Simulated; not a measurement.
Si (diamond structure), cut as [110] fin, 6.43 nm by 1.93 nm, 4 periods a cell, H-ended. Cell contents Si1056H232; atoms relaxed. Basis: localised support functions (accuracy medium) on a full density matrix. k-points: zone centre alone; occupations: fixed; spin polarisation not allowed. Scalar-relativistic, no spin-orbit coupling.

 The period along the axis is held at the bulk value.

Problem. Predict the electronic structure (gap or metallic character, levels against vacuum) from the program with PBE, support functions at accuracy medium on the grid of 420 eV.

Solution. 
| Item | Value |
|---|---|
| electronic character | not metallic |
| gap at the zone centre of the supercell (an upper bound where the edges lie off it) | 0.84 eV |
| depth of the highest filled level under the vacuum level | 4.64 eV |
| depth of the lowest empty level under the vacuum level | 3.80 eV |
| weight of the highest filled level on the ending and the atoms that carry it | 0.02 |
| weight of the lowest empty level on the ending and the atoms that carry it | 0.06 |
| change of bonding against the cut | none |
| number of neighbours within 2.835 Å (ending not counted) | 3 for 232 atoms, 4 for 824 atoms |
| mean Si-Si distance (least to greatest) | 2.365 Å (2.348 to 2.412) |
